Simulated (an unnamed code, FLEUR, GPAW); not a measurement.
## One structure in several programs: Ti2SnC (P6_3/mmc, 8 atoms in the cell)

Self-consistent single point.

```
Ti2SnC
1.0
    3.12262     0.00000     0.00000
   -1.56131     2.70427     0.00000
    0.00000     0.00000    13.48977
Ti Sn C
4 2 2
Direct
  0.33333   0.66667   0.08134
  0.66667   0.33333   0.91866
  0.66667   0.33333   0.58134
  0.33333   0.66667   0.41866
  0.33333   0.66667   0.75000
  0.66667   0.33333   0.25000
  0.00000   0.00000   0.00000
  0.00000   0.00000   0.50000
```

Shared settings, as the unnamed code writes them: kpoints.mp_grid.grid = 3 3 1; scf.occupations.method = fermi_dirac; scf.occupations.width = 0.05 eV. Potentials and cutoffs stand in the table.

```json
[
 {"code": "GPAW", "model": "PBEsol, GPAW PAW datasets PBEsol (made by gpaw-setup)", "largest force (eV/Å)": "0.404", "cutoff": "950 eV"},
 {"code": "FLEUR", "model": "PBEsol, all-electron FLAPW (FLEUR), scalar-relativistic valence", "largest force (eV/Å)": "0.326", "cutoff": "Kmax 4.5 1/bohr"},
 {"code": "unnamed code", "model": "PBEsol, PAW files made with PBE", "largest force (eV/Å)": "0.327", "cutoff": "default"}
]
```

On the unnamed code's run: spin polarisation is off.

The spread over the programs that give each value: largest force within 0.078 eV/Å.

FLEUR treats all electrons, but the usual bases taken here (sphere radii, linearisation, local orbitals, empty states) were not tested for convergence, so the values are no reference for the others. 

On the base mesh (8 8 2) the unnamed code gave a largest force of 0.009 eV/Å and a pressure of 3.49 GPa, and GPAW a largest force of 0.067 eV/Å.

The large forces in the table thus come mostly from the coarse 3 3 1 mesh and aren't those of the converged crystal: the table only compares the programs at equal settings.

The starting cell comes from a database of computed structures (which also holds hypothetical and non-ambient phases and stackings), without a prior relaxation at this level. Its lattice was rescaled by a random factor within 2.5 % of one.

Keys are those of the unnamed code.
